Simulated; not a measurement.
Take HfN in the rock salt structure (space group Fm-3m, No. 225; a = 4.5257 Å; relaxed with 0.1 eV smearing) as the base. Axes: x, y, z lie along the cube axes.

Computed with DFT with r2SCAN, PAW potentials and a 500 eV plane-wave cutoff, no spin-orbit coupling.

Base values:

The pressure comes out as 0.0 GPa. The shortest interatomic distance is 2.263 Å.

Modification: uniaxial strain ε_zz = +1.00 %, all other strain components held at zero, atoms relaxed at fixed cell.

Question: What does the calculation give for the pressure after the change?

Answer: The pressure (mean of the normal stresses, compression positive) goes from zero to -2.7 GPa.

Question: Estimate the effect on the energy relative to the base.

Answer: The energy rises by 2.1 meV/atom.

Whether these cells are dynamically stable was not tested. All final runs are without spin polarisation. An odd electron count without spin: HfN.
